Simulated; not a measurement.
Surface energy of the (210) surface of rock-salt CaO in its 1x1 cell (cut with top plane Ca + O, bottom plane Ca + O), outermost plane spacing 1.08 Å in the ideal cut, worked from total energies, which count from the potentials' own zero.

Computed with PBE (plane waves to 420 eV, PAW).

Set-up: 22 atoms, Ca11O11, 10.8 Å thick at the start; mesh 6x5x1; 0.025 eV smearing; dipole correction on; all atoms relaxed; held to the part of the start's symmetry that mesh and held atoms allow; no spin, no spin-orbit, no U.

```csv
quantity,value
"slab, Ca11O11",-26261.4980 eV
"bulk cell, CaO, on the slab's in-plane mesh",-2387.7228 eV
area of one face,26.096 Å²
```

Question: What surface energy follows, as the mean over the slab's two faces?

Answer: the slab holds N = 11 bulk cells, so E(slab) − N·E(bulk) = 3.453 eV. Divided by 2A = 52.19 Å² this is 66.2 meV/Å², and with 1 eV/Å² = 16.02 J/m², γ = 1.06 J/m².
